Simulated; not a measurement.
Take Re in the hcp (Mg type) structure (space group P6_3/mmc, No. 194; a = 2.752 Å, c = 4.440 Å; relaxed with 0.1 eV smearing) as the base. Axes: x lies along a and z along c of the hexagonal cell.

All numbers come from PBEsol (PAW; 420 eV plane waves; scalar-relativistic without spin-orbit coupling).

Before the change:

The shortest interatomic distance is 5.159 bohr and the pressure comes out as 0.0 GPa.

One thing is altered: biaxial strain −3.00 %, plane normal [001], relaxed out of plane (Cartesian); in-plane vectors clamped, the third vector and the atoms free.

Problem. What does the calculation give for the ratio −ε⊥/ε∥ after the change?

Solution. The ratio −ε⊥/ε∥ is 0.66.

Problem. What happens to the shortest interatomic distance?

Solution. The shortest interatomic distance shrinks by 0.115 bohr to 5.044 bohr.

Problem. How does this affect the pressure?

Solution. The pressure (mean of the normal stresses, compression positive) goes from zero to 18.7 GPa.

Whether these cells are dynamically stable was not tested. All final runs are without spin polarisation.
